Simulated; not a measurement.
The starting structures come from a database of crystals and need not be the phases stable at ambient conditions.

 Where the default PAW files enter, the runs use the earlier of the program's two default sets.

Given:

```
CELL_PARAMETERS angstrom
      4.29765     0.00000     0.00000
     -2.14883     3.72187     0.00000
      0.00000     0.00000     7.00787
ATOMIC_POSITIONS crystal
  Cd 0.00000 0.00000 0.49023
  Cd 0.33333 0.66667 0.00964
  Se 0.33333 0.66667 0.62575
  S  0.00000 0.00000 0.12238
```

Space group of this cell: P3m1. The cell is taken as given; by r2SCAN its mean pressure is -1.7 GPa.

Level of theory: r2SCAN (plane waves, PAW).

The current runs along the normal of the first two printed vectors; no spin-orbit coupling. Scaled by the factor s: all lengths (ions clamped). The meshes follow the cell: 12×12×6 and 12×12 across at s = 0.98, 12×12×4 and 12×12 across at s = 1.00, 12×12×4 and 12×12 across at s = 1.02.

| s | mean pressure (GPa) | band gap (eV) |
|---|---|---|
| 0.98 | 1.6 | ? |
| 1.00 | -1.7 | 1.15 |
| 1.02 | -4.2 | 1.00 |

Task: Take the slope of the band gap against ln s from the two given rows, extrapolate to s = 0.98, and say what the run there gives.

Result: Slope = (1.00 − 1.15) / ln 1.02 = -7.57 eV. The line gives 1.15 + (-7.57) × ln 0.98 = 1.30 eV. The run gives 1.29 eV, which agrees with the line within the rounding of the gaps in the table. That rounding also leaves the slope uncertain in its first decimal.
